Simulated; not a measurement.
Consider CaSe in the rock salt structure (space group Fm-3m, No. 225; a = 5.958 Å). Axes: x, y, z lie along the cube axes.

All numbers come from PBE/PAW, without spin-orbit coupling.

Base values:

- Smallest direct gap: 3.00 eV
- Valley order: X along ⟨100⟩ 2.08 eV; Γ 3.23 eV

Modification: uniaxial strain ε_zz = +1.00 %, all other strain components held at zero; the atoms relax in the strained cell.

Question: What happens to the energy relative to the base?

Answer: The energy goes up by 0.8 meV/atom.

Question: Estimate the effect on the smallest direct gap.

Answer: The smallest direct gap stays essentially unchanged (3.00 eV against 2.99 eV).

Question: What happens to the stress?

Answer: The stress (xx, yy, zz, yz, xz, xy; compression positive) amounts to (-0.19, -0.19, -0.98, 0.00, 0.00, 0.00) GPa.

Question: What does the calculation give for the valley order after the change?

Answer: The valley order (the lowest conduction-band minima on the path, energy above the VBM, named in the base's zone) becomes X along [100] 2.10 eV; X along [001] 2.11 eV; Γ 3.18 eV (base: X along ⟨100⟩ 2.08 eV; Γ 3.23 eV).

Stability against distortions was not tested.
